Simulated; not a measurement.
Substrate model: Ru(0001), 3x3 cell, 3 layers, lowest layer fixed; cell 8.1 x 8.1 Å at 60°; about 4 Å thick over the host's atoms, 9 atoms held. Method: PBE-D3(BJ) (plane waves to 420 eV, PAW). k mesh 4 x 4 x 1. The slab states were run without spin polarisation. A thicker slab, a larger cell or a denser mesh can move such energies by a tenth of an eV or more. Barriers come from a climbing-image nudged elastic band between relaxed ends, or a saddle search from its top (force threshold 0.05 eV/Å), without zero-point or thermal terms. The saddle order is not shown. The ends were relaxed from one prepared geometry each.

Consider this step: the adsorbed fragment of CF2 loses a further F (ending with Ru(18)-F(a2)), starting from the product of an earlier step (CF2 dissociates at its C-F bond, F on Ru and C on Ru (to a Ru site 2.7 Å from the first)).

The geometries list only part of the slab: the held lowest layer and six further Ru atoms are left out, among them Ru(21), which also binds F(a1) through the cell's periodic images.

Start:

```
atom     x (Å)   y (Å)  z (Å)
------  ------  ------  -----
Ru(0)   -0.041   0.012  5.209
Ru(1)    2.695   1.556  3.088
Ru(6)    6.694  -2.350  5.132
Ru(7)    1.350  -0.774  3.085
Ru(9)    2.743   0.016  5.212
Ru(10)   5.400   1.556  3.055
Ru(12)   4.051   2.332  5.133
Ru(15)   1.348  -2.383  5.231
Ru(16)   4.049  -0.777  3.066
Ru(18)   5.400  -0.021  5.129
Ru(24)   4.103  -2.350  5.132
Ru(25)   6.750  -0.779  3.065
C(a0)    1.354  -0.751  6.433
F(a1)    1.346  -3.953  6.831
F(a2)    1.352  -0.790  7.769
```

End:

| atom | x (Å) | y (Å) | z (Å) |
|---|---|---|---|
| Ru(0) | -0.083 | 0.053 | 5.206 |
| Ru(1) | 2.687 | 1.553 | 3.094 |
| Ru(6) | 6.682 | -2.356 | 5.123 |
| Ru(7) | 1.348 | -0.766 | 3.100 |
| Ru(9) | 2.776 | 0.047 | 5.243 |
| Ru(10) | 5.405 | 1.556 | 3.055 |
| Ru(12) | 4.039 | 2.379 | 5.117 |
| Ru(15) | 1.344 | -2.396 | 5.195 |
| Ru(16) | 4.048 | -0.769 | 3.069 |
| Ru(18) | 5.375 | -0.021 | 5.149 |
| Ru(24) | 4.099 | -2.377 | 5.119 |
| Ru(25) | 6.755 | -0.771 | 3.076 |
| C(a0) | 1.289 | -0.743 | 6.203 |
| F(a1) | 1.381 | -4.043 | 6.822 |
| F(a2) | 4.247 | 0.145 | 6.914 |

Give the geometry at the top of the path.


```csv
atom,x (Å),y (Å),z (Å)
Ru(0),-0.06,0.05,5.20
Ru(1),2.70,1.56,3.10
Ru(6),6.70,-2.35,5.13
Ru(7),1.35,-0.77,3.08
Ru(9),2.79,0.05,5.21
Ru(10),5.40,1.56,3.05
Ru(12),4.07,2.36,5.13
Ru(15),1.37,-2.40,5.23
Ru(16),4.05,-0.77,3.08
Ru(18),5.43,-0.03,5.13
Ru(24),4.11,-2.35,5.13
Ru(25),6.75,-0.78,3.07
C(a0),1.30,-0.76,6.24
F(a1),1.33,-4.03,6.83
F(a2),2.57,-0.09,7.35
```
It lies 1.12 eV over the start.
